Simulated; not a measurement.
Starting structure for Sc on the 1x1 (0001) surface of hexagonal WC (cut with top plane W), one in a 2x2 cell, started at the site 'over C at depth 1.4 Å'.

Host crystal: hexagonal WC, a metal or without a clear band gap (PBE).

```xyz
29
Lattice="5.8441 0.0000 0.0000 -2.9221 5.0611 0.0000 0.0000 0.0000 28.0000" Properties=species:S:1:pos:R:3 pbc="T T T"
W      0.0000     0.0000     9.7753
W     -1.4610     2.5306     9.7753
W      2.9221     0.0000     9.7753
W      1.4610     2.5306     9.7753
C      1.4610     0.8435    11.1335
C      0.0000     3.3741    11.1335
C      4.3831     0.8435    11.1335
C      2.9221     3.3741    11.1335
W      0.0000     0.0000    12.5749
W     -1.4610     2.5306    12.5749
W      2.9221     0.0000    12.5749
W      1.4610     2.5306    12.5749
C      1.4610     0.8435    14.0000
C      0.0000     3.3741    14.0000
C      4.3831     0.8435    14.0000
C      2.9221     3.3741    14.0000
W      0.0000     0.0000    15.4251
W     -1.4610     2.5306    15.4251
W      2.9221     0.0000    15.4251
W      1.4610     2.5306    15.4251
C      1.4610     0.8435    16.8665
C      0.0000     3.3741    16.8665
C      4.3831     0.8435    16.8665
C      2.9221     3.3741    16.8665
W      0.0000     0.0000    18.2247
W     -1.4610     2.5306    18.2247
W      2.9221     0.0000    18.2247
W      1.4610     2.5306    18.2247
Sc     1.4610     0.8435    21.1847
```

Method: PBE (plane waves to 420 eV, PAW).

Slab: 29 atoms, 8.4 Å thick at the start under the adsorbate (thin: gaps and levels are the slab's own); k 6x6x1, smearing 0.1 eV, dipole-corrected; 12 atoms held, the rest relaxed; held to the start's symmetry, so lower structures may exist; no spin, no spin-orbit, no U, no dispersion correction. Held atoms (counted from 1): 1, 2, 3, 4, 5, 6, 7, 8, 9, 10, 11, 12.

### Question
Which atoms move most when this structure relaxes, how far, and what energy is gained?

### Answer
the energy falls by 1.28 eV. At the end it is bonded to 3 W. In PBE this state lies 0.10 eV over the lowest of the starts that converged ('hollow W-W-W'). Moves over a fifth of the largest (Å, atoms counted from 1):

```tsv
atom	Δx	Δy	Δz
Sc29	0.00	0.00	-0.73
```

Path of the relaxation:

```csv
step,E − E_final (eV),largest force component (eV/Å)
1,1.279,2.292
2,0.770,2.276
3,0.345,1.825
4,0.071,0.785
5,0.006,0.232
6,0.000,0.048
7,0.000,0.015
```
